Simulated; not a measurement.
# How far PBE and r2SCAN part for Si, Si → P

Take Si in the diamond structure (space group Fd-3m, No. 227; a = 5.470 Å) as the base.

(Cell as relaxed with PBE.)

Levels (PAW): PBE (420 eV, without spin-orbit coupling); r2SCAN (500 eV, without spin-orbit coupling).

Each level relaxes its own structure.

```json
[
 {"base": "volume per atom", "PBE": "20.46 Å³", "r2SCAN": "20.17 Å³"},
 {"base": "lattice parameter a", "PBE": "5.470 Å", "r2SCAN": "5.444 Å"},
 {"base": "band gap", "PBE": "0.61 eV", "r2SCAN": "0.78 eV"}
]
```

The change: P takes the place of Si on all its sites, then cell and atoms are relaxed.

| quantity | PBE | r2SCAN |
|---|---|---|
| volume per atom | 20.66 Å³ | (withheld) |
| band gap | zero | (withheld) |

### Question
What does r2SCAN give?

### Answer

- volume per atom, r2SCAN: 20.01 Å³
- band gap, r2SCAN: zero

PBE's volume per atom lies 0.65 Å³ above r2SCAN's (3.3 %); the two agree on the band gap. Neither level is exact; r2SCAN is the comparison here, not a measurement.

No phonon test of stability was made. As relaxed here, P is a hypothetical phase, not in the database extracts checked.
